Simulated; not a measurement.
A free triangular strip chain of Na atoms, off equilibrium:

```
CELL_PARAMETERS angstrom
     14.00000     0.00000     0.00000
      0.00000    11.00000     0.00000
      0.00000     0.00000     3.56400
ATOMIC_POSITIONS crystal
  Na 0.39393 0.50000 0.00000
  Na 0.60607 0.50000 0.50000
```

Level of theory: PBE (plane waves to 420 eV, PAW). Mesh 1×1×86. No spin polarisation, so a magnetic state wasn't tested. It repeats along c; a and b span vacuum. A hypothetical model. Fermi–Dirac width 0.02 eV.

What forces act on the atoms (eV/Å, in the order given)?


```
atom      Fx     Fy     Fz
----  ------  -----  -----
Na1   -0.060  0.000  0.000
Na2    0.060  0.000  0.000
```
